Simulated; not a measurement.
We look at the energy of one form of C over another. The value is E(A) − E(B), in meV per atom.

A: C (C2/c), 8 atoms in the cell; this is a structure built by hand that this text hasn't matched to a measured one, k-point mesh 12×12×12 on the run's own vectors.
```xyz
8
Lattice="2.7068 0.0000 -3.5725 4.6051 0.0000 -0.5090 2.3026 -4.4507 -0.2545" Properties=species:S:1:pos:R:3 pbc="T T T"
C      4.8131    -0.4947    -1.9990
C      4.8013    -3.9561    -2.3370
C      1.1454    -0.4947    -0.2962
C      8.4691    -3.9561    -4.0397
C      5.2923    -0.7468    -3.4570
C      4.3222    -3.7039    -0.8790
C      3.3730    -0.7468    -2.4107
C      6.2415    -3.7039    -1.9252
```

B: C (graphite, P6₃/mmc), 4 atoms in the cell, k-point mesh 18×18×6 on the run's own vectors.
```
CELL_PARAMETERS angstrom
      2.46499     0.00000     0.00000
     -1.23250     2.13474     0.00000
      0.00000     0.00000     6.74191
ATOMIC_POSITIONS crystal
  C  0.00000 0.00000 0.25000
  C  0.00000 0.00000 0.75000
  C  0.33333 0.66667 0.25000
  C  0.66667 0.33333 0.75000
```

All numbers come from an electronic-structure code, plane waves with PAW, the program's default PAW set, cutoff 420 eV, 500 eV for r2SCAN. The structures are at rest with PBE+D3(BJ); other levels are single points on them. Neutral cells; Fermi-Dirac smearing of at most 0.05 eV in the solids, energies taken to zero width. The lattices are those relaxed with PBE+D3(BJ), so at other levels the solids can be strained, which adds to the spread. A dispersion term (D3(BJ), or D4 for r2SCAN) was computed beside these levels and is taken off wherever the name lacks it. Nuclei at rest; no vibrational terms. No structure search was made; lower ones may exist. No phonons were computed, so the higher form may be unstable once its symmetry is let go.

Q: Give the value at the level r2SCAN.

A: 1687 meV/atom for A less B, so C (graphite, P6₃/mmc) (B) lies lower.

Q: How does the value move with the functional?

A: 
| Level | value (meV/atom) | less r2SCAN |
|---|---|---|
| PBE+D3(BJ) | 1648 | -39 |
| r2SCAN+D4 | 1701 | 14 |

The levels span 53 meV/atom, from PBE+D3(BJ) (1648) to r2SCAN+D4 (1701).
